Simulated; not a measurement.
Structure of liquid or glassy (it is in mid-quench) Si24O46F4 (periodic cell): The frame is taken from the quench, at a set temperature of 1440 K (mean kinetic temperature of the ramp that ends there 1583 K), run with the CHGNet potential and a short-range wall. O and F atoms were pushed apart under 1.9 Å during the dynamics, to hinder bonds among them. The volume is set by the preparation, not predicted. It is a model cell: composition and starting density were chosen by hand, and all elements were melted together. The stretch lasted under a few ps.

```xyz
74
Lattice="10.4057 0.0000 0.0000 0.0000 10.4057 0.0000 0.0000 0.0000 10.4057" Properties=species:S:1:pos:R:3 pbc="T T T"
Si     1.0017     9.8543     0.9621
Si     7.3218     9.0088     8.4755
Si     1.5600     4.9598     1.4209
Si     0.1519     7.4548     2.9567
Si     2.3303     3.0315     4.0755
Si     8.7432     1.0547     1.5459
Si     2.5509     8.3051     4.6096
Si     2.8652     7.0335     7.0982
Si     8.6509    10.1794     5.9763
Si     4.1847     4.4487     6.2468
Si     8.0100     7.4493     4.8544
Si     3.6873     0.9480     0.2069
Si     3.7590     0.4036     4.3460
Si     5.3878     8.4344     3.4000
Si     7.4105     4.2735     5.4298
Si     9.5053     3.5818    10.2767
Si     1.6989     7.4184     9.8723
Si     9.6091     2.0006     4.4681
Si     7.1133     2.7607     8.1727
Si     4.7298     3.6139     9.2521
Si     6.3355     9.8419     0.9959
Si     5.8398     0.3016     6.5338
Si     0.3018     5.2777     6.8861
Si     9.1265     6.3812     9.1360
O      9.5714     1.0182     5.8040
O      0.2206     6.9465     9.4564
O      2.3025     0.8078     0.9178
O      8.9582     8.5210     5.4908
O      1.4721     6.3495     6.6499
O      6.3686     3.6092     9.2446
O      8.8639     2.6411     1.1651
O      2.2654     9.9288     4.6847
O      2.9122     8.3082     6.2086
O      3.8800     2.3763     9.9399
O      0.3606     5.8880     2.2905
O      8.7138     2.6629     9.0157
O      9.5349     0.9604     3.1147
O      1.1948     7.5100     4.2952
O      8.1725     7.6862     8.6563
O      8.1315    10.0576     7.5750
O      7.2957     0.5557     1.8116
O      5.1728     0.5382     0.7755
O      6.1898     1.5225     7.6743
O      2.7739     7.4005     8.7946
O      7.0455     0.0656     5.4888
O      4.4003     0.5101     5.8692
O      7.6681     3.6407     6.9876
O      0.7535     8.9884     2.1523
O      8.7919     5.1154    10.0860
O      8.9087     7.3447     3.4580
O      8.5638     3.1760     4.8937
O      5.6232     4.3726     5.3816
O      1.4979     9.0984    10.0884
O      5.9059     9.3446     7.4498
O      3.1134     1.6867     3.5720
O      3.8337     7.6047     3.6519
O      9.8822     0.2578     0.4154
O      6.9538     9.3303     9.9659
O      2.3076     6.2587     0.7078
O      0.7279     2.7796     4.2081
O      6.2161     8.2191     1.8063
O      2.4617     3.9856     2.7273
O      4.6569     9.9007     3.4055
O      6.4547     8.0139     4.4586
O      0.6057     4.0543     0.3001
O      4.1917     3.4752     7.6987
O      7.6989     5.9032     5.1313
O      9.1890     5.8004     7.3644
O      2.9586     3.3750     5.4886
O      4.1618     6.1747     6.6585
F      3.4808     0.0698     9.2654
F      4.7614     4.9583    10.3471
F      0.7259     3.9183     7.4223
F      0.2002     4.9340     5.1793
```

Calculation: PBE, scalar-relativistic without spin-orbit coupling (plane waves to 420 eV, PAW). Sampling: the zone centre alone; Fermi-Dirac width 0.1 eV; no spin polarisation.

Problem. What static pressure (without the ions' kinetic part) does the frame have on this sampling and cutoff?

Solution. -4.50 GPa

Problem. List the forces that the calculation returns.

Solution. 
| atom | Fx | Fy | Fz |
|---|---|---|---|
| Si1 | -0.69 | 7.74 | -4.60 |
| Si2 | -2.40 | 1.75 | -2.65 |
| Si3 | -1.56 | 0.41 | 2.82 |
| Si4 | -0.15 | -1.49 | 1.70 |
| Si5 | -2.19 | -0.31 | -2.88 |
| Si6 | 6.34 | 1.05 | 0.18 |
| Si7 | 1.15 | 0.72 | -0.46 |
| Si8 | -0.40 | 0.02 | 3.16 |
| Si9 | -4.37 | -3.59 | 2.34 |
| Si10 | 0.83 | -1.57 | 0.54 |
| Si11 | -1.38 | -0.91 | -4.16 |
| Si12 | 0.82 | -1.36 | -2.76 |
| Si13 | -4.18 | -0.14 | 1.67 |
| Si14 | -2.41 | -1.72 | -2.75 |
| Si15 | -0.75 | 0.25 | 2.80 |
| Si16 | -3.84 | -1.93 | -0.02 |
| Si17 | -1.01 | 0.27 | 3.57 |
| Si18 | 3.24 | 0.83 | -2.26 |
| Si19 | 4.54 | -1.29 | 0.11 |
| Si20 | -0.21 | 0.68 | 2.37 |
| Si21 | 0.44 | -1.74 | 0.20 |
| Si22 | 1.25 | -0.54 | 3.01 |
| Si23 | -2.73 | 1.69 | -5.30 |
| Si24 | -0.28 | 0.30 | -3.92 |
| O25 | 1.50 | 0.57 | -0.83 |
| O26 | -1.15 | -0.63 | -0.12 |
| O27 | -3.36 | -2.18 | 2.41 |
| O28 | 0.59 | 4.15 | 2.96 |
| O29 | 0.02 | -0.61 | 1.74 |
| O30 | -2.22 | 0.43 | 1.51 |
| O31 | 0.46 | 1.26 | -0.80 |
| O32 | 2.34 | 0.79 | -2.30 |
| O33 | 0.58 | 0.60 | -0.26 |
| O34 | 0.94 | 3.08 | -0.02 |
| O35 | 0.55 | 1.28 | -0.30 |
| O36 | 0.38 | 0.60 | 0.60 |
| O37 | -1.51 | 1.24 | 0.35 |
| O38 | -1.45 | -0.17 | -1.81 |
| O39 | 0.98 | -3.08 | 0.97 |
| O40 | 3.96 | 0.53 | -0.16 |
| O41 | -1.56 | -2.36 | -0.54 |
| O42 | -1.50 | -0.77 | 0.23 |
| O43 | 0.06 | -0.26 | -0.71 |
| O44 | 2.88 | -1.24 | -5.20 |
| O45 | 1.58 | 1.09 | -2.10 |
| O46 | -0.03 | 0.84 | -1.21 |
| O47 | -0.96 | 2.02 | -2.64 |
| O48 | -1.89 | -5.50 | 5.25 |
| O49 | -0.19 | 0.50 | -0.17 |
| O50 | 2.64 | 0.37 | -2.15 |
| O51 | -1.66 | 0.88 | -2.17 |
| O52 | 0.93 | -0.83 | 0.06 |
| O53 | 0.67 | -3.64 | -0.72 |
| O54 | 0.10 | -1.92 | 1.81 |
| O55 | 1.58 | -0.60 | 0.61 |
| O56 | 0.60 | 1.28 | 0.79 |
| O57 | 0.27 | -0.29 | 3.08 |
| O58 | -0.80 | 1.42 | 2.51 |
| O59 | -0.67 | 0.60 | -1.54 |
| O60 | -2.06 | -1.97 | 0.78 |
| O61 | -2.00 | 4.00 | 1.43 |
| O62 | -1.27 | 2.51 | -2.88 |
| O63 | 1.97 | 0.56 | -0.76 |
| O64 | 1.98 | -0.56 | 1.55 |
| O65 | 1.73 | 0.04 | 0.77 |
| O66 | -0.05 | 2.90 | -1.00 |
| O67 | -0.05 | -2.60 | 1.06 |
| O68 | 2.83 | 0.08 | 2.70 |
| O69 | 2.77 | 3.76 | 2.24 |
| O70 | -0.09 | -4.05 | -0.37 |
| F71 | 0.67 | -0.25 | 0.09 |
| F72 | -1.34 | -1.90 | -2.08 |
| F73 | 0.84 | -2.04 | 1.69 |
| F74 | -0.63 | 0.95 | 2.96 |
(forces in eV/Å)
